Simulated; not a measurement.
Model: C(100) 2x1 dimer surface, 2 rows of 3 dimers, 6 layers, bottom layer H-capped and fixed, every top atom capped by H; cell 10.1 x 7.5 Å; about 4 Å thick over the host's atoms, 24 atoms held. All values below come from PBE-D3(BJ) (plane waves to 420 eV, PAW). k mesh 1 x 2 x 1. Some slab states were started with spin and the others were run without it. Results hold for this slab, coverage and mesh. No zero-point or entropy terms are included. Each state was relaxed from one prepared geometry.

One GeH3 a cell is brought to C(100)-2x1:H. Relaxed result near the molecule:

```
atom    x (Å)  y (Å)   z (Å)
------  -----  -----  ------
H(30)   3.135  3.145   7.371
H(46)   3.135  5.658   7.371
H(63)   5.668  8.172   7.371
H(78)   8.162  3.145   7.372
H(79)   5.667  3.146   7.369
H(94)   8.158  5.658   7.372
H(95)   5.665  5.661   7.364
Ge(a0)  5.579  5.111  10.087
H(a1)   5.703  6.619   9.761
H(a2)   4.303  4.534   9.430
H(a3)   6.829  4.355   9.579
```

What is the adsorption energy against the free GeH3 and the slab before, and how much of it is dispersion?

-0.22 eV (negative: bound); the D3 term gives -0.22 eV of it, the free GeH3 being spin-polarised. Its closest contacts to the rest of the cell: H(a1)...H(95) 2.58 Å, H(a2)...H(46) 2.62 Å, H(a2)...H(95) 2.72 Å.
